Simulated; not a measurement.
Symmetric slabs, relaxed from ideal cuts in 1x1 cells, of elemental solids: surface energy (J/m²) by functional, in the program (plane waves, PAW). All structures are PBE's; the other columns are single points with references at the same level. No spin-orbit coupling, Hubbard U or dispersion.

| system | PBE | LDA | PBEsol | RPBE | r2SCAN |
|---|---|---|---|---|---|
| fcc Sr (311), ideal cut with outer spacing 1.82 Å | 0.40 | 0.45 | 0.44 | [?] | 0.44 |
| hcp Zr (30-31), ideal cut with outer spacing 0.46 Å | 1.67 | 1.86 | 1.82 | 1.56 | 1.82 |
| hcp Cd (10-13), ideal cut with outer spacing 1.29 Å | 0.42 | 0.68 | 0.60 | [?] | 0.56 |
| hcp Os (10-13), ideal cut with outer spacing 0.21 Å | 3.65 | [?] | 4.11 | 3.41 | 3.91 |
| hcp Zn (20-23), ideal cut with outer spacing 0.16 Å | 0.64 | 0.98 | 0.88 | 0.48 | 0.81 |
| hcp Re (31-43), ideal cut with outer spacing 0.10 Å | 3.45 | 3.98 | 3.87 | 3.23 | 3.67 |
| hcp Sc (21-32), ideal cut with outer spacing 0.67 Å | 1.35 | 1.51 | 1.46 | 1.25 | 1.45 |
| hcp Tl (31-40), ideal cut with outer spacing 0.57 Å | 0.27 | 0.44 | 0.37 | 0.17 | 0.35 |
| hcp Zn (31-40), ideal cut with outer spacing 0.21 Å | 0.90 | 1.41 | 1.26 | 0.68 | [?] |
| hcp Zn (30-31), ideal cut with outer spacing 0.38 Å | 0.37 | 0.59 | [?] | 0.25 | 0.44 |
| hcp Y (30-31), ideal cut with outer spacing 0.52 Å | 0.99 | 1.11 | 1.08 | 0.92 | 1.06 |
| hcp Os (20-23), ideal cut with outer spacing 0.15 Å | 3.69 | [?] | 4.14 | 3.46 | 3.97 |

What belongs in the gaps?


- fcc Sr (311), ideal cut with outer spacing 1.82 Å, RPBE: 0.36
- hcp Cd (10-13), ideal cut with outer spacing 1.29 Å, RPBE: 0.28
- hcp Os (10-13), ideal cut with outer spacing 0.21 Å, LDA: 4.25
- hcp Zn (31-40), ideal cut with outer spacing 0.21 Å, r2SCAN: 1.21
- hcp Zn (30-31), ideal cut with outer spacing 0.38 Å, PBEsol: 0.54
- hcp Os (20-23), ideal cut with outer spacing 0.15 Å, LDA: 4.28

The rows are a random draw from the class, without slabs that broke up, higher cuts of a face and adsorbates that left their site. Mean shift from PBE over these rows: LDA 0.31 J/m² (from 0.05 to 0.60, 12 rows); PBEsol 0.23 J/m² (from 0.04 to 0.46, 12 rows); RPBE -0.15 J/m² (from -0.24 to -0.04, 12 rows); r2SCAN 0.16 J/m² (from 0.04 to 0.31, 12 rows).

The program is a code for electronic structure.
